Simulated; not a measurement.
We look at the formation energy of BeS (zinc blende, F-43m) from the elements. Reaction: S (Fddd) + Be (hcp) → BeS (zinc blende). The sign is products less reactants. The value is per atom of the solid.

BeS (zinc blende, F-43m), 2 atoms in the cell. Conventional cell: a = 4.8160 Å, b = 4.8160 Å, c = 4.8160 Å, α = 90.00°, β = 90.00°, γ = 90.00°.

The program with PAW potentials; structures come from PBE+D3(BJ) relaxations, nuclei static, no net charge. The program runs with its default PAW set. Other levels take these structures. The lattices are those relaxed with PBE+D3(BJ), so at other levels the solids can be strained, which adds to the spread. Larger cells are relaxed from a start prepared with the learned potential CHGNet, on a coarser mesh till forces fall under 0.03 eV/Å, which some starts already meet. A dispersion term (D3(BJ), or D4 for r2SCAN) was computed beside these levels and is taken off wherever the name lacks it.

Measured enthalpy at 298 K, from tabulated formation enthalpies: -1.21 eV/atom (as tabulated in Zhang and co-workers, 2018, doi:10.1038/s41524-018-0065-z). It holds thermal and zero-point parts that the computed values lack, which would shift all levels alike, taken here as about 0.04 eV/atom at most.

Q: How far does each level (LDA, PBEsol, r2SCAN) fall from the measured value, and which comes closest?

A: 
```json
[
 {"Level": "r2SCAN", "computed (eV/atom)": "-1.23", "computed less measured": "-0.02"},
 {"Level": "LDA", "computed (eV/atom)": "-1.15", "computed less measured": "0.06"},
 {"Level": "PBEsol", "computed (eV/atom)": "-1.11", "computed less measured": "0.10"}
]
```

r2SCAN comes closest as the numbers stand, but a common shift within 0.04 eV/atom could hand that to LDA; PBEsol misses by 0.10 eV/atom.
